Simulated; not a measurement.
Run on LaB6 (P4mm, 7 atoms in the cell): relaxation of the atoms.

Computed with PBE, PAW files (plane waves).

The change in words: one atom moved by 0.15 angstrom; relax: default → atoms; relax.f_tol: default → 0.2 eV/Å. Reference geometry:
```yaml
crystal:
  lattice:
    - [4.14752, 0.00000, 0.00000]
    - [0.00000, 4.14752, 0.00000]
    - [0.00000, 0.00000, 4.14752]
  atoms:
    - { symbol: La, position: [0.00000, 0.00000, 0.00000] }
    - { symbol: B, position: [0.80100, 0.50000, 0.50000] }
    - { symbol: B, position: [0.50000, 0.19900, 0.50000] }
    - { symbol: B, position: [0.50000, 0.80100, 0.50000] }
    - { symbol: B, position: [0.19900, 0.50000, 0.50000] }
    - { symbol: B, position: [0.50000, 0.50000, 0.80100] }
    - { symbol: B, position: [0.50000, 0.50000, 0.19900] }
```

Reference input (self-consistent single point, DFT, PBE, plane waves, PAW files): basis.ecutwfc = 420 eV; kpoints.mp_grid.grid = 8 8 8; hamiltonian.xc = pbe; hamiltonian.pseudopotentials = {kind: paw} (the program's default PAW files); scf.occupations.method = fermi_dirac; scf.occupations.width = 0.1 eV. This run's input differs from it in these lines:

```diff
@@ -6,3 +6,3 @@
   atoms:
-    - { symbol: La, position: [0.00000000, 0.00000000, 0.00000000] }
+    - { symbol: La, position: [0.00000000, 0.00000000, 0.03616600] }
     - { symbol: B, position: [0.80100000, 0.50000000, 0.50000000] }
@@ -27,2 +27,4 @@
     width: 0.1
+relax:
+  f_tol: 0.2
 output:
```

Output, abridged:

```
   [... SCF lines of the steps left out ...]
relax step   1: F+E_penalty+E_count = -7189.67686004 eV  Δ(F+E_penalty+E_count) = +0.000e0 eV  max|allowed force component| = 8.481e-1 eV/Å  Δτ_max = 0.0000 Å  (7 SCF iters, dr2 threshold 1.00e-4 eV, accepted)
relax step   2: F+E_penalty+E_count = -7189.72431145 eV  Δ(F+E_penalty+E_count) = -4.745e-2 eV  max|allowed force component| = 4.329e-1 eV/Å  Δτ_max = 0.1950 Å  (5 SCF iters, dr2 threshold 4.50e-5 eV, accepted)
relax step   3: F+E_penalty+E_count = -7189.74039080 eV  Δ(F+E_penalty+E_count) = -1.608e-2 eV  max|allowed force component| = 2.408e-1 eV/Å  Δτ_max = 0.0649 Å  (6 SCF iters, accepted)
relax step   4: F+E_penalty+E_count = -7189.74175461 eV  Δ(F+E_penalty+E_count) = -1.364e-3 eV  max|allowed force component| = 3.871e-3 eV/Å  Δτ_max = 0.0049 Å  (5 SCF iters, accepted)
the relaxation is at rest under the 8 symmetry operations that the run kept from its start: a minimum is not shown …
Stability not checked: this state was not tested for a lower state beside it, because too few of the mixer's solves of this state at the end of the SCF gave a …
Free energy (F): -7189.741755 eV
Internal energy: -7189.715649 eV  (E = F + TS)
E sigma→0 (E₀):  -7189.728702 eV
Entropy (-TS):   -0.026105 eV (-3.729 meV/atom)
Fermi energy:    12.101843 eV
--- Forces (eV/Å), atoms counted from 1 ---
  atom   1  La    -0.00000000     0.00000000     0.00032449
   [... lines left out ...]
    - { symbol: B, position: [0.8002421543536989, 0.5, 0.5051589299012224] }
    - { symbol: B, position: [0.5, 0.19975784564630114, 0.5051589299012224] }
    - { symbol: B, position: [0.5, 0.8002421543536989, 0.5051589299012224] }
    - { symbol: B, position: [0.19975784564630114, 0.5, 0.5051589299012224] }
    - { symbol: B, position: [0.5, 0.5, 0.8054330966925469] }
    - { symbol: B, position: [0.5, 0.5, 0.20494720359165436] }
```

The run converged. 

Summary of the result:
| Item | Value |
|---|---|
| Free energy E − TS (on the zero of these files) | -7189.7418 eV |
| Fermi level (on the code's own zero) | 12.10 eV |
| Pressure | 0.92 GPa |
| Largest force (vector length) | 0.004 eV/Å |
| Relaxation steps | 4 |

The starting cell has typed, rounded lattice constants, without a prior relaxation at this level. Its lattice was rescaled by up to half a per cent. For this run, on top of that: one atom moved by 0.15 angstrom. The relaxation keeps the symmetry of its start, so its end need not be a minimum. The program's pressure includes its estimate of the finite-basis (Pulay) stress.

Keys are those of the program.
